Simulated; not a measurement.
The starting structures come from a database of crystals and need not be the phases stable at ambient conditions.

Evanescent states of Rb2TeBr6 (Fm-3m, not sure to be the ambient phase, 9 atoms a cell, 35.5 Å³ an atom) along the normal of (111)

Level of theory: r2SCAN (plane waves, PAW).

No gap correction and no spin-orbit coupling.

Energies count from the valence-band top; κ is the least over a 6×6 mesh across the current.

| E (eV) | κ (1/Å) | where |
|---|---|---|
| 0.06 | 0.143 | off Γ |
| 0.17 | 0.203 | off Γ |
| 0.28 | 0.229 | Γ |
| 0.39 | 0.242 | Γ |
| 0.49 | [?] | Γ |
| 0.60 | [?] | Γ |
| 0.71 | [?] | off Γ |
| 0.82 | [?] | off Γ |
| 0.94 | [?] | off Γ |
| 1.04 | [?] | off Γ |
| 1.16 | [?] | off Γ |
| 1.26 | [?] | off Γ |
| 1.38 | [?] | off Γ |
| 1.49 | [?] | off Γ |
| 1.59 | [?] | off Γ |
| 1.71 | 0.183 | off Γ |
| 1.81 | 0.162 | off Γ |
| 1.93 | 0.135 | off Γ |
| 2.04 | 0.095 | off Γ |

### Question
What belongs in the gaps?

### Answer

- 0.49, κ (1/Å): 0.253
- 0.60, κ (1/Å): 0.261
- 0.71, κ (1/Å): 0.262
- 0.82, κ (1/Å): 0.259
- 0.94, κ (1/Å): 0.255
- 1.04, κ (1/Å): 0.250
- 1.16, κ (1/Å): 0.244
- 1.26, κ (1/Å): 0.236
- 1.38, κ (1/Å): 0.226
- 1.49, κ (1/Å): 0.215
- 1.59, κ (1/Å): 0.201
